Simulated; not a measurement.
# ZnCu2SnS4: pressure series

Base system: ZnCu2SnS4 (space group I-4, No. 82).

```
CELL_PARAMETERS angstrom
     -2.65874     2.65874     5.32154
      2.65874    -2.65874     5.32154
      2.65874     2.65874    -5.32154
ATOMIC_POSITIONS crystal
  Cu 0.00000 0.00000 0.00000
  Cu 0.75000 0.25000 0.50000
  Zn 0.25000 0.75000 0.50000
  Sn 0.50000 0.50000 0.00000
  S  0.36981 0.90003 0.00920
  S  0.09997 0.10917 0.46979
  S  0.89083 0.36062 0.99080
  S  0.63938 0.63019 0.53021
```

Cell and atoms are relaxed at each pressure.

Level of theory: LDA, PAW, cutoff 420 eV, spin-orbit coupling left out.

```json
[
 {"change": "base", "band gap": "0.14 eV", "electron mass": "–", "shortest interatomic distance": "2.245 Å", "density": "4.85 g/cm³"},
 {"change": "pressure 0.9 GPa", "band gap": "0.17 eV", "electron mass": "–", "shortest interatomic distance": "2.237 Å", "density": "4.90 g/cm³"},
 {"change": "pressure 2.1 GPa", "band gap": "0.21 eV", "electron mass": "0.050 mₑ along c, 0.053 mₑ across (at Γ)", "shortest interatomic distance": "2.228 Å", "density": "4.96 g/cm³"},
 {"change": "pressure 4.5 GPa", "band gap": "0.27 eV", "electron mass": "0.063 mₑ (at Γ)", "shortest interatomic distance": "2.210 Å", "density": "5.08 g/cm³"},
 {"change": "pressure 9 GPa", "band gap": "0.38 eV", "electron mass": "0.082 mₑ (at Γ)", "shortest interatomic distance": "2.181 Å", "density": "5.27 g/cm³"},
 {"change": "pressure 15 GPa", "band gap": "0.51 eV", "electron mass": "0.11 mₑ along c, 0.100 mₑ across (at Γ)", "shortest interatomic distance": "2.148 Å", "density": "5.50 g/cm³"},
 {"change": "pressure 22.5 GPa", "band gap": "0.65 eV", "electron mass": "0.13 mₑ along c, 0.12 mₑ across (at Γ)", "shortest interatomic distance": "2.115 Å", "density": "5.75 g/cm³"},
 {"change": "pressure 30 GPa", "band gap": "0.76 eV", "electron mass": "0.16 mₑ along c, 0.13 mₑ across (at Γ)", "shortest interatomic distance": "2.088 Å", "density": "5.97 g/cm³"}
]
```

Load acts through the strain it causes; cell and atoms are relaxed under it. Masses are band curvatures over ±0.01 Å⁻¹ around the edge. Whether these cells are dynamically stable was not tested. Competing high-pressure phases were not computed. The final runs are not spin-polarised. The zero or small gap of ZnCu2SnS4 can change with the level of theory.
